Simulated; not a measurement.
F on the 1x1 (101) (indexed on the two-atom tetragonal cell) surface of TiAl (cut with top plane Al + Ti), one in a 2x1 cell, energies for each (28.0 Å²). Energies are against ½ F2(g), without zero-point or thermal terms; each row is named by its start.

These are PBE (plane waves to 420 eV, PAW) values and carry that method's errors.

Set-up: 17 atoms, 7.1 Å thick at the start under the adsorbate (thin: gaps and levels are the slab's own); mesh 5x6x1; 0.1 eV smearing; dipole correction on; 8 atoms held, the rest relaxed; each run with such symmetry as its start has; no spin, no spin-orbit, no U, no dispersion correction.

A negative adsorption energy means that the adsorbate is more stable on the surface than in its reference. Heights count from the host atoms within 0.3 Å of the top one.

| starting site | E_ads (eV) | height (Å) | nearest host atom (Å) | bonded to | Δ work function (eV) | lateral drift (Å) |
|---|---|---|---|---|---|---|
| top Al | -4.82 | 1.26 | Al 2.06 | Al + 2 Ti | 0.01 | 1.6 |
| top Ti | -4.32 | 1.78 | Ti 1.79 | Ti | 1.08 | 0.1 |
| hollow Al-Ti-Ti over Al at depth 2.4 Å | -4.52 | 1.19 | Al 1.93 | Al + 2 Ti | -0.03 | 0.3 |
| hollow Al-Ti-Ti over Al at depth 4.7 Å | -4.82 | 1.26 | Al 2.08 | Al + 2 Ti | 0.02 | 0.0 |
| bridge Ti-Ti (span 2.8 Å) | -4.82 | 1.26 | Al 2.06 | Al + 2 Ti | 0.01 | 0.9 |
